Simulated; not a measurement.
# Carrier properties of CuI under load (space group P4/nmm)

Consider the following.

```xyz
4
Lattice="4.0098 0.0000 0.0000 0.0000 4.0098 0.0000 0.0000 0.0000 5.8335" Properties=species:S:1:pos:R:3 pbc="T T T"
Cu     2.0049     2.0049     0.0000
Cu     0.0000     0.0000     0.0000
I      2.0049     0.0000     1.6604
I      0.0000     2.0049     4.1731
```

Calculation: PBEsol+D3BJ with spin-orbit coupling, rigid bands (plane waves, PAW). Condition of this run: biaxial stress xx = yy = -1 GPa (compression positive) (the target of the relaxation). Geometry: cell and atoms relaxed with PBEsol+d3bj, then loaded as said.

```json
{
 "band_gap": "1.23 eV",
 "electron conductivity mass (300 K, dilute)": "0.173 (x), 0.173 (y), 0.26 (z) mₑ",
 "hole conductivity mass (300 K, dilute)": "0.34 (x), 0.34 (y), 0.64 (z) mₑ",
 "effective density of states N_c (300 K)": "2.1e18 cm⁻³",
 "effective density of states N_v (300 K)": "6.0e18 cm⁻³",
 "density_of_states_mass_electrons": "0.192 mₑ",
 "density_of_states_mass_holes": "0.38 mₑ",
 "Seebeck coefficient, n-type 1e19 cm⁻³, 300 K": "-112 μV/K",
 "Seebeck coefficient, p-type 1e19 cm⁻³, 300 K": "183 μV/K"
}
```

Rigid bands; masses and Seebeck coefficients take one relaxation time τ for all states and one kind of carrier; polarons and phonon drag are left out. Geometry: cell and atoms relaxed with PBEsol+D3(BJ).

PBEsol usually underestimates the gaps of semiconductors, so the band gap here is likely too small. This is the layered tetragonal form of CuI, not the zincblende form stable at ambient conditions.
